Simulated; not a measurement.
Consider the following.

```
CELL_PARAMETERS angstrom
      3.54750     0.00000     0.00000
     -1.77375     3.07223     0.00000
      0.00000     0.00000     5.57597
ATOMIC_POSITIONS crystal
  Hf 0.00000 0.00000 0.00000
  S  0.66667 0.33333 0.73804
  S  0.33333 0.66667 0.26196
```

These are PBEsol+D3BJ with spin-orbit coupling, rigid bands (plane waves, PAW) values and carry that method's errors. Cell: cell and atoms relaxed with PBEsol+d3bj.

Problem. What conductivity effective mass do dilute holes have at 300 K?

Solution. 1.70 (x), 1.70 (y), 0.21 (z) mₑ.

Problem. What conductivity effective mass do dilute electrons have at 300 K?

Solution. 0.40 (x), 0.40 (y), 1.31 (z) mₑ.

Problem. And the band gap?

Solution. 0.44 eV at this level; semilocal functionals usually fall short of the measured gap.

Rigid bands, one relaxation time for all states, no polarons. Geometry: cell and atoms relaxed with PBEsol+D3(BJ).

Computed structure with no diffraction record at hand here (it may be known, metastable or hypothetical): HfS2 (P-3m1). PBEsol with a dispersion correction tends to overbind, so the cell can be several per cent short, in bad cases over ten, which usually narrows a gap: HfS2 (P-3m1).
